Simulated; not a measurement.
Levels about the gap of amorphous silicon nitride (Si₄₅N₆₀) (105 atoms in a cell of 1167 Å³, 2.99 g/cm³; zone centre alone, so wide bands show as single levels with stretches between that a denser mesh fills), at the geometry that PBE relaxed, where it gives 1.1 GPa on a denser mesh. The participation number counts the atoms over which a state spreads; weights are charges in smoothed Voronoi cells. The levels come from a single point, so bond lengths are those of that geometry. Method of the levels: PBE, scalar-relativistic without spin-orbit coupling. Sampling: the zone centre alone; Fermi-Dirac width 0.02 eV; no spin polarisation. At PBE the levels at the filled edge of the gap are localised (band-tail or defect states).

Preparation: random packing, a CHGNet melt and quench, and a DFT relaxation. N atoms were pushed apart under 1.9 Å during the dynamics, to hinder bonds among them. The hot cell started wider than the set density and was brought back towards it in steps. It is the lowest in DFT energy of 2 quenches. It is a model cell: composition and starting density were chosen by hand, and all elements were melted together. No dispersion term was used. Its density started from a set value of 2.99 and ended at 2.99 g/cm³. Cooling (nominally 300 K/ps over its main leg) ran many orders faster than in experiment, which tends to leave more defects and strain. A cell of this size samples the disorder only roughly. The volume was held where the preparation left it, at a PBE pressure of 1.1 GPa. Stress components on the final sampling reach 5.2 GPa.

```json
[
 {"E - E(highest filled), eV": "-0.57", "filling": "filled", "participation number": "35.6", "largest on": "N, 3 neighbours", "weight N": "0.90", "weight Si": "0.10"},
 {"E - E(highest filled), eV": "-0.46", "filling": "filled", "participation number": "18.9", "largest on": "N, 3 neighbours", "weight N": "0.90", "weight Si": "0.10"},
 {"E - E(highest filled), eV": "-0.44", "filling": "filled", "participation number": "20.3", "largest on": "N, 3 neighbours", "weight N": "0.91", "weight Si": "0.09"},
 {"E - E(highest filled), eV": "-0.39", "filling": "filled", "participation number": "22.7", "largest on": "N, 3 neighbours", "weight N": "0.89", "weight Si": "0.11"},
 {"E - E(highest filled), eV": "-0.24", "filling": "filled", "participation number": "16.9", "largest on": "N, 3 neighbours", "weight N": "0.89", "weight Si": "0.11"},
 {"E - E(highest filled), eV": "-0.23", "filling": "filled", "participation number": "20.1", "largest on": "N, 3 neighbours", "weight N": "0.90", "weight Si": "0.10"},
 {"E - E(highest filled), eV": "0.00", "filling": "filled", "participation number": "14.7", "largest on": "N, 3 neighbours", "weight N": "0.90", "weight Si": "0.10"},
 {"E - E(highest filled), eV": "2.42", "filling": "empty", "participation number": "34.7", "largest on": "Si, 4 neighbours", "weight N": "0.49", "weight Si": "0.51"},
 {"E - E(highest filled), eV": "2.75", "filling": "empty", "participation number": "16.4", "largest on": "Si, 4 neighbours", "weight N": "0.44", "weight Si": "0.56"},
 {"E - E(highest filled), eV": "2.92", "filling": "empty", "participation number": "19.8", "largest on": "Si, 4 neighbours", "weight N": "0.44", "weight Si": "0.56"},
 {"E - E(highest filled), eV": "3.13", "filling": "empty", "participation number": "47.9", "largest on": "Si, 4 neighbours", "weight N": "0.48", "weight Si": "0.52"},
 {"E - E(highest filled), eV": "3.32", "filling": "empty", "participation number": "43.0", "largest on": "Si, 4 neighbours", "weight N": "0.46", "weight Si": "0.54"},
 {"E - E(highest filled), eV": "3.48", "filling": "empty", "participation number": "44.7", "largest on": "Si, 4 neighbours", "weight N": "0.44", "weight Si": "0.56"},
 {"E - E(highest filled), eV": "3.59", "filling": "empty", "participation number": "45.0", "largest on": "Si, 4 neighbours", "weight N": "0.47", "weight Si": "0.53"}
]
```

Most localised among these is the filled level at +0.00 eV, on a N atom, which has 3 neighbours (Si 1.74 Å, Si 1.77 Å, Si 1.81 Å).
